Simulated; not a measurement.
Surface energy of faces of fcc Ni, ferromagnetic in PBE and in LDA, in the program (plane waves, PAW). Symmetric slabs relaxed with PBE from ideal cuts in 1x1 cells (the lowest computed cut and spin start of each face; real faces may reconstruct in larger cells); LDA values are single points on them, with the bulk at the same level. No spin-orbit coupling, no U.

```
face   PBE (J/m²)  LDA (J/m²)
-----  ----------  ----------
(100)        2.26        2.85
(110)        2.32        2.92
(111)        1.95        2.52
(210)        2.43        3.06
(211)        2.26           ?
(221)        2.19        2.79
(331)        2.25        2.86
```

Question: Fit a straight line y = a·x + b by least squares to the 6 complete rows (x: PBE (J/m²); y: LDA (J/m²)).

Answer: the means are x̄ = 2.2333 and ȳ = 2.8333; Σ(x − x̄)² = 0.12933 and Σ(x − x̄)(y − ȳ) = 0.14363, so a = 1.111 and b = ȳ − a·x̄ = 0.353. The largest residual is 0.013.

Question: What does the line predict for the withheld row, (211), and what did the calculation give?

Answer: the line gives 2.86; the calculation gave 2.85, a miss of -0.01, of the size of the fitted rows' scatter and rounding.

The program is a quantum-chemistry and plane-wave code.
